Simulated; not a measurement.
Start from SrO in the rock salt structure (space group Fm-3m, No. 225; a = 5.195 Å). Axes: x, y, z lie along the cube axes.

Level of theory: DFT with PBE, PAW potentials and a 420 eV plane-wave cutoff, no SOC, earlier PAW set.

For the base:

```
Item       Result
--------  -------
Band gap  3.33 eV
```

One thing is altered: a free-standing slab of 7 layers (14 atoms, 2 a layer) is cut normal to the z axis, with 15 Å of vacuum and the in-plane cell held at bulk.

Problem. How does this affect the band gap?

Solution. The band gap falls by 0.83 eV, from 3.33 eV to 2.50 eV.

Problem. Predict the new excess energy per area of both faces.

Solution. The excess energy per area of both faces (slab less bulk energy over the cell's area: twice a surface energy) comes out as 1.01 J/m².

Problem. Estimate the effect on the change of the spacing d23 from its bulk value of 2.598 Å.

Solution. The change of the spacing d23 from its bulk value of 2.598 Å amounts to +0.8 %.

The excess energy carries the mismatch between the slab's and the bulk's meshes. Stability against distortions was not tested.
